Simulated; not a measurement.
## A computed series for PbTiO3: point defects

Base system: a 15-atom supercell of PbTiO3 in the cubic perovskite structure (space group Pm-3m, No. 221; a = 3.966 Å) at its relaxed geometry.

One neutral defect a cell, atoms relaxed at fixed cell.

The values are results of PBE (plane waves to 420 eV, PAW, no spin-orbit coupling), not measurements.

```json
[
 {"change": "perfect supercell", "pressure": "0.0 GPa", "energy gained by relaxation": "–", "largest displacement of a host atom from its site in the perfect cell": "–"},
 {"change": "Re on a Ti site, symmetric start", "pressure": "2.4 GPa", "energy gained by relaxation": "0.10 eV", "largest displacement of a host atom from its site in the perfect cell": "0.21 Å"},
 {"change": "Ti vacancy", "pressure": "6.2 GPa", "energy gained by relaxation": "–", "largest displacement of a host atom from its site in the perfect cell": "1.14 Å"},
 {"change": "Ti on a O site (antisite), symmetric start", "pressure": "13.8 GPa", "energy gained by relaxation": "1.87 eV", "largest displacement of a host atom from its site in the perfect cell": "0.43 Å"},
 {"change": "O on a Ti site (antisite), symmetric start", "pressure": "-0.5 GPa", "energy gained by relaxation": "0.29 eV", "largest displacement of a host atom from its site in the perfect cell": "0.28 Å"}
]
```

Other magnetic orders, which the real material may have, were not ruled out. The cell is small, so the values are those of an ordered compound at a high defect concentration; dilute-limit values will differ. A case with no gap was solved on a k-mesh chosen for an insulator, which is coarse for it. Defects with a symmetric start kept the site's symmetry and may sit on a saddle; the others started slightly shaken. Starting moments died away, wholly or in part, for Re on a Ti site and O on a Ti site (antisite); another magnetic solution may exist. No Hubbard U is applied, and correlation can decide whether such a compound is a metal. Spin-polarised in the final run: Re on a Ti site, Ti vacancy, Ti on a O site (antisite) and O on a Ti site (antisite); the other runs are not. Many cubic perovskites are stable only at high temperature; tilts and polar distortions were not tested. This is not the structure that PbTiO3 has at room temperature and ambient pressure.

The program is a code for electronic structure.
